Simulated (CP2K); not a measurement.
CP2K run on ReSe₂ (P-1, 12 atoms in the cell): self-consistent single point.

Method: CP2K with LDA (Pade form), GPW, DZVP-MOLOPT-SR-GTH basis, GTH-PADE potentials (GTH_POTENTIALS).

```
ReSe2
1.0
    6.64418     0.00000     0.00000
   -3.26857     5.92411     0.00000
   -1.75558    -1.23030     6.73390
Re Se
4 8
Direct
  0.06447   0.31542   0.49158
  0.93553   0.68458   0.50842
  0.48720   0.29130   0.49721
  0.51280   0.70870   0.50279
  0.25267   0.38404   0.22109
  0.74733   0.61596   0.77891
  0.72564   0.34266   0.25329
  0.27436   0.65734   0.74671
  0.22333   0.10891   0.71206
  0.77667   0.89109   0.28794
  0.75174   0.13469   0.68532
  0.24826   0.86531   0.31468
```

Reference input (self-consistent single point, DFT LDA (Pade form), GPW, DZVP-MOLOPT-SR-GTH basis, GTH-PADE potentials (GTH_POTENTIALS)): CUTOFF = 500 Ry; REL_CUTOFF = 40 Ry; KPOINTS/SCHEME = MONKHORST-PACK 3 3 3; XC_FUNCTIONAL = PADE; Re/BASIS_SET = DZVP-MOLOPT-SR-GTH-q15; Re/POTENTIAL = GTH-PADE-q15; Se/BASIS_SET = DZVP-MOLOPT-SR-GTH-q6; Se/POTENTIAL = GTH-PADE-q6; METHOD = GPW; EPS_DEFAULT = 1e-10; NGRIDS = 5; SCF_GUESS = ATOMIC. This run's input differs from it in these lines:

```diff
@@ -22,3 +22,3 @@
       SCF_GUESS ATOMIC
-      EPS_SCF 1E-6
+      EPS_SCF 0.01
       MAX_SCF 100
```

Output, abridged:

```
 SCF WAVEFUNCTION OPTIMIZATION

  Step     Update method      Time    Convergence         Total energy    Change
     1 NoMix/Diag. 0.40E+00      -     1.30689361      -395.5655185641 -3.96E+02
     2 Broy./Diag. 0.40E+00      -     0.04036708      -394.5539061410  1.01E+00
     3 Broy./Diag. 0.40E+00      -     0.02231425      -393.8429912500  7.11E-01
     4 Broy./Diag. 0.40E+00      -     0.01154094      -393.7356951871  1.07E-01
     5 Broy./Diag. 0.40E+00      -     0.00543522      -393.7578434795 -2.21E-02
  *** SCF run converged in     5 steps ***

  Overlap energy of the core charge distribution:               0.00000005828542
  Self energy of the core charge distribution:               -638.32947998732834
  Core Hamiltonian energy:                                    141.87039785810211
  Hartree energy:                                             153.36208814306426
  Exchange-correlation energy:                                -50.66084955166539

  Total energy:                                              -393.75784347954186

                     Mulliken Population Analysis

 #  Atom  Element  Kind  Atomic population                           Net charge
       1     Re       1         15.385754                             -0.385754
       2     Re       1         15.385754                             -0.385754
   [... lines left out ...]

 STRESS| Analytical stress tensor [bar]
 STRESS|                        x                   y                   z
 STRESS|      x       -9.39916310749E+04   5.32937637392E+02  -2.12824462132E+03
 STRESS|      y        5.32937637392E+02  -8.62381462532E+04  -3.10670025883E+02
 STRESS|      z       -2.12824462132E+03  -3.10670025883E+02  -3.81995792196E+04
 STRESS| 1/3 Trace                                            -7.28097855159E+04
```

The run converged in 5 iterations. The total energy of the last SCF step, printed above (-10714.697 eV), is still well above the reference run's -10716.389 eV; the final energy that CP2K reports afterwards with the forces is -393.81993 hartree (-10716.386 eV). Against the reference run this final free energy stays essentially unchanged (within 1 meV/atom), the pressure moves little (-7.34 to -7.28 GPa), the largest force goes from 0.871 to 0.827 eV/Å and the gap on the mesh moves little (1.185 to 1.188 eV).

The starting cell comes from a database of computed structures (which also holds hypothetical and non-ambient phases and stackings), without a prior relaxation at this level. Spin-orbit coupling is off. Values carry the incompleteness of an atom-centred basis. With a pressure of about -7 GPa the cell is away from its equilibrium volume at this level.

Cost on one core of a shared machine: roughly 40 s.
